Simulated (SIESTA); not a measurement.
A working SIESTA input for GaSe (P-6m2, 8 atoms in the cell) (DFT, GGA PBEsol, numerical atomic orbitals TZP, PseudoDojo PBEsol standard norm-conserving potentials (rewritten from UPF to PSML)):

```
# files in the folder: Se.psml Ga.psml (PseudoDojo PBEsol standard)
SystemName  GaSe
SystemLabel gase

NumberOfAtoms                8
NumberOfSpecies              2
%block ChemicalSpeciesLabel
  1 34 Se
  2 31 Ga
%endblock ChemicalSpeciesLabel
LatticeConstant              1.0 Ang
%block LatticeVectors
     3.743000000    0.000000000    0.000000000
    -1.871500000    3.241533000    0.000000000
     0.000000000    0.000000000   15.919000000
%endblock LatticeVectors
AtomicCoordinatesFormat      Bohr
%block AtomicCoordinatesAndAtomicSpecies
     3.536625979    2.041867823    4.512382527  1
     3.536625979    2.041867823   25.570167651  1
    -0.000003537    4.083741771   12.785083826  2
    -0.000003537    4.083741771   17.297466352  2
     0.000000000    0.000000000    2.256191263  2
     0.000000000    0.000000000   27.826358915  2
     0.000000000    0.000000000   10.528892562  1
     0.000000000    0.000000000   19.553657616  1
%endblock AtomicCoordinatesAndAtomicSpecies

XC.functional                GGA
XC.authors                   PBEsol
PAO.BasisSize                TZP
PAO.EnergyShift              0.01 Ry
MeshCutoff                   350 Ry
%block kgrid.MonkhorstPack
    5   0   0  0.0
    0   5   0  0.0
    0   0   1  0.0
%endblock kgrid.MonkhorstPack
OccupationFunction           FD
ElectronicTemperature        0.1 eV

MaxSCFIterations             150
SCF.Mixer.Method             Pulay
SCF.Mixer.Weight             0.1
SCF.Mixer.History            6
SCF.DM.Tolerance             1.0E-04
Diag.ParallelOverK           true
WriteForces                  true
```

The run converged in 11 iterations: free energy E − TS -21488.1073 eV; top of the valence band (on the code's own zero) -3.97 eV; gap on the k-point mesh 0.89 eV; pressure 1.76 GPa; largest force (vector length) 0.299 eV/Å. Each of these slips is then made, one at a time:

(1)
```diff
-MeshCutoff                   350 Ry
+MeshCutoff                   350 eV
```

(2)
```diff
-MeshCutoff                   350 Ry
+MeshCutoff                   350
```

(3)
```diff
-SystemName  GaSe
+SystemName  gase
-AtomicCoordinatesFormat      Bohr
+AtomicCoordinatesFormat      Fractional
```

Q: Predict the outcome of each change.

A: 
(1) An energy in the wrong unit. The run converged in 12 iterations without an error; against the sound input the free energy drops by 7.18 eV/atom, the pressure goes from 1.76 to 88.96 GPa, the largest force goes from 0.299 to 142.6 eV/Å and the gap on the mesh goes from 0.890 to 0.856 eV.

(2) An energy without its unit. The program stopped before any SCF iteration.

(3) Fractional and Cartesian coordinates mixed up. The run converged in 41 iterations without an error; against the sound input the free energy rises by 667 eV/atom, the pressure goes from 1.76 to 3494 GPa, the largest force goes from 0.299 to 20890 eV/Å and no clean gap remains on the mesh (levels overlap or are partly filled), against 0.89 eV before. The full log also holds: “siesta: WARNING: Atoms     7 50344 too close: rij =    0.394235 Ang” and “siesta: WARNING: Atoms     8 10303 too close: rij =    0.394235 Ang”.

The starting cell comes from a database of published, mostly measured structures (it also holds non-ambient and calculated ones), without a prior relaxation at this level. Values carry the incompleteness of an atom-centred basis.

Left out of this page: 3 runs of the series outside the window shown, repeating another row's setting, or not comparable.
